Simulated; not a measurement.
The reference is BN in the wurtzite structure (space group P6_3mc, No. 186; a = 2.541 Å, c = 4.203 Å). Axes: x lies along a and z along c of the hexagonal cell.

The values are results of PBEsol, PAW, 420 eV (no spin-orbit coupling), not measurements.

Base values:

The valence-band top at Γ comes out as 0.00, 0.00, -0.28 eV. The band gap comes out as 4.96 eV. The smallest direct gap comes out as 8.21 eV.

The change: uniaxial strain ε_xx = +3.00 %, all other strain components held at zero; the atoms relax in the strained cell.

Task: What happens to the valence-band top at Γ?

Result: The valence-band top at Γ (three highest levels, from the VBM) goes from 0.00, 0.00, -0.28 eV to 0.00, -0.19, -0.31 eV.

Task: How does this affect the energy relative to the base?

Result: The energy goes up by 15 meV/atom.

Task: Predict the new band gap.

Result: The band gap grows by 0.02 eV, from 4.96 eV to 4.98 eV.

Task: How does this affect the stress?

Result: The stress (xx, yy, zz, yz, xz, xy; compression positive) comes out as (-25.82, -3.89, -1.80, 0.00, 0.00, 0.00) GPa.

Task: How does this affect the smallest direct gap?

Result: The smallest direct gap decreases by 0.43 eV, from 8.21 eV to 7.78 eV.

No phonon test of stability was made.
